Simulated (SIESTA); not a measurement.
Worked example: self-consistent single point of a (101) slab of TaN (cut from a parent of space group no. 225; 24 atoms in the cell) in SIESTA.

Method: GGA BLYP, numerical atomic orbitals DZP, PseudoDojo PBE standard norm-conserving potentials (rewritten from UPF to PSML) (SIESTA).

```xyz
24
Lattice="4.5146 0.0000 0.0000 0.0000 6.3847 0.0000 0.0000 0.0000 21.8183" Properties=species:S:1:pos:R:3 pbc="T T T"
Ta     0.0000     5.5866     7.0000
Ta     2.2573     0.7981     8.5637
Ta     0.0000     2.3943     7.0000
Ta     2.2573     3.9904     8.5637
Ta     0.0000     2.3943    10.1273
Ta     2.2573     3.9904    11.6910
Ta     0.0000     5.5866    10.1273
Ta     2.2573     0.7981    11.6910
Ta     0.0000     5.5866    13.2546
Ta     2.2573     0.7981    14.8183
Ta     0.0000     2.3943    13.2546
Ta     2.2573     3.9904    14.8183
N      0.0000     3.9904     8.5637
N      2.2573     2.3943     7.0000
N      0.0000     0.7981     8.5637
N      2.2573     5.5866     7.0000
N      0.0000     0.7981    11.6910
N      2.2573     5.5866    10.1273
N      0.0000     3.9904    11.6910
N      2.2573     2.3943    10.1273
N      0.0000     3.9904    14.8183
N      2.2573     2.3943    13.2546
N      0.0000     0.7981    14.8183
N      2.2573     5.5866    13.2546
```

Reference input (self-consistent single point, DFT, GGA PBE, numerical atomic orbitals DZP, PseudoDojo PBE standard norm-conserving potentials (rewritten from UPF to PSML)): XC.functional = GGA; XC.authors = PBE; potentials = PseudoDojo PBE standard; PAO.BasisSize = DZP; PAO.EnergyShift = 0.01 Ry; MeshCutoff = 300 Ry; kgrid.MonkhorstPack = 5 4 1; OccupationFunction = FD; ElectronicTemperature = 100 meV; MaxSCFIterations = 150; SCF.Mixer.Method = Pulay; SCF.Mixer.Weight = 0.1. This run's input differs from it in these lines:

```diff
@@ -45,3 +45,3 @@
 XC.functional                GGA
-XC.authors                   PBE
+XC.authors                   BLYP
 PAO.BasisSize                DZP
```

The program printed (abridged):

```
        iscf     Eharris(eV)        E_KS(eV)     FreeEng(eV)     dDmax    Ef(eV) dHmax(eV)
   scf:    1   -24271.976348   -24480.114417   -24480.535612  1.351116 -0.947875 26.255587
   scf:    2   -24485.844011   -24521.924674   -24522.421603  0.543909 -1.691716 23.288277
   scf:    3   -24558.738236   -24556.230319   -24556.675266  0.329204 -1.576906 10.839022
   scf:    4   -24584.001348   -24584.139831   -24584.653579  0.300689 -2.336918  3.486531
   scf:    5   -24558.320689   -24577.227934   -24577.729053  0.167812 -2.129879  6.516403
   scf:    6   -24587.781093   -24583.189705   -24583.711253  0.067375 -2.326432  3.741266
   [... lines left out ...]
   scf:   15   -24585.992958   -24585.993018   -24586.539689  0.000649 -2.555789  0.007725
   scf:   16   -24585.993147   -24585.993085   -24586.539697  0.000245 -2.555473  0.008348
   scf:   17   -24585.993258   -24585.993173   -24586.539717  0.000579 -2.555863  0.003809
   scf:   18   -24585.993383   -24585.993279   -24586.539728  0.000510 -2.555861  0.002391
   scf:   19   -24585.993387   -24585.993333   -24586.539731  0.000339 -2.555996  0.001230
   scf:   20   -24585.993367   -24585.993350   -24586.539732  0.000112 -2.556003  0.000887
   scf:   21   -24585.993358   -24585.993354   -24586.539732  0.000071 -2.556035  0.000752
SCF Convergence by DM+H criterion
max |DM_out - DM_in|         :     0.0000713967
max |H_out - H_in|      (eV) :     0.0007517040
SCF cycle converged after 21 iterations

Using DM_out to compute the final energy and forces

siesta: E_KS(eV) =           -24585.9934

siesta: E_KS - E_eggbox =    -24585.9934

siesta: Atomic forces (eV/Ang):
     1    0.000000   -0.000000    1.280029
     2    0.000000    0.000000   -1.626898
     3    0.000000    0.000000    1.280029
   [... 21 lines left out ...]
   Tot    0.000000    0.000000    0.000000
   Max    1.626926
   Res    0.539915    sqrt( Sum f_i^2 / 3N )
   Max    1.626926    constrained

Stress tensor Voigt[x,y,z,yz,xz,xy] (kbar):      101.78       18.34        5.60       -0.00       -0.00       -0.00
(Free)E + p*V (eV/cell)   -24602.9890
Target enthalpy (eV/cell)   -24586.5397

   [... lines left out ...]
siesta: FreeEng =    -24586.539732
   [... lines left out ...]

siesta: Cell volume =        628.901139 Ang**3

siesta: Pressure (static):
siesta:                Solid            Molecule  Units
siesta:          -0.00028487         -0.00027107  Ry/Bohr**3
siesta:          -0.02615559         -0.02488819  eV/Ang**3
siesta:         -41.90586980        -39.87527337  kBar

siesta: Electric dipole (a.u.)  =   -0.000000   -0.000000   -0.000082
siesta: Electric dipole (Debye) =   -0.000000   -0.000000   -0.000209
```

The run converged in 21 iterations. Against the reference run the largest force goes from 2.008 to 1.627 eV/Å. The full log also holds: “xc_check: WARNING: Pseudopotential generated with GGA PBE functional”.

The starting cell comes from a database of computed structures (which also holds hypothetical and non-ambient phases and stackings), without a prior relaxation at this level. The slab is cut from that crystal, and its faces are unrelaxed. Its lattice was rescaled in the plane by a random factor within 2.5 % of one. Spin polarisation is off. Values carry the incompleteness of an atom-centred basis. Forces in this geometry exceed 1 eV/Å.

Cost on one core of a shared machine: roughly 2 min.
